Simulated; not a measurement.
Here is the system:

End structure of a slab of composition Si4Br (10 atoms a cell, 14.7 Å from the lowest to the highest atom), built from the crystal Si of space group 227, at the in-plane lattice given:

```yaml
crystal:
  lattice:
    - [3.83959, 0.00000, 0.00000]
    - [1.91979, 3.32518, 0.00000]
    - [0.00000, 0.00000, 32.50000]
  atoms:
    - { symbol: Si, position: [0.33333, 0.33333, 0.31369] }
    - { symbol: Si, position: [0.66667, 0.66667, 0.33769] }
    - { symbol: Si, position: [0.66667, 0.66667, 0.41054] }
    - { symbol: Si, position: [0.00000, 0.00000, 0.43515] }
    - { symbol: Si, position: [0.00000, 0.00000, 0.50789] }
    - { symbol: Si, position: [0.33333, 0.33333, 0.53250] }
    - { symbol: Si, position: [0.33333, 0.33333, 0.60535] }
    - { symbol: Si, position: [0.66667, 0.66667, 0.62935] }
    - { symbol: Br, position: [0.33333, 0.33333, 0.24472] }
    - { symbol: Br, position: [0.66667, 0.66667, 0.69832] }
```

Model: 10-atom slab, 6x6x1 mesh, Fermi-Dirac 0.025 eV, dipole correction, single point; on the structure that PBE left; no spin, no spin-orbit, no U.

Q: What gap of the slab on its k-mesh does HSE06, at the PBE geometry give?

A: 1.44 eV

Q: What is the computed highest filled level below the top vacuum level (HSE06, at the PBE geometry)?

A: 5.83 eV
